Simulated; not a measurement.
Consider interstitial Li in orthorhombic CsSnBr3, charge state +1. The step: several atoms move together, Li the farthest; the atom moves 2.95 Å along (0.35, 0.00, 0.06) of the unit cell; the moving atom starts with neighbours 2 Br at 2.41, Br at 2.42 Å and ends with 2 Br at 2.43, Br at 2.45 Å. DFT values are from the program (plane-wave PAW, 420 eV unless said) in a cell of 80 host sites, spin-restricted, static, with no finite-size correction. The charge state is imposed; whether it is stable for some Fermi level was not computed. Sites that were not tried may lie lower. The start lies 0.061 eV above the lowest site run (PBE). For the PBE band: the saddle point's order was not checked.

```
Level                                                                    Forward barrier (eV)  Cost of the band or of the saddle's single point
-----------------------------------------------------------------------  --------------------  ------------------------------------------------
PBE, one k-point at (0.250, 0.250, 0.250), band relaxed                                  0.15             about 2.6 core-hours (a rough figure)
PBE, a 2×2×2 k-point mesh shifted by half a step, same geometries                        0.14                    around 19 core-minutes (rough)
r2SCAN at 500 eV, one k-point at (0.250, 0.250, 0.250), same geometries                     …                     around 9 core-minutes (rough)
```

Question: Fill in the missing entries.

Answer: 
- r2SCAN at 500 eV, one k-point at (0.250, 0.250, 0.250), same geometries, Forward barrier (eV): 0.07

The program is a first-principles code.
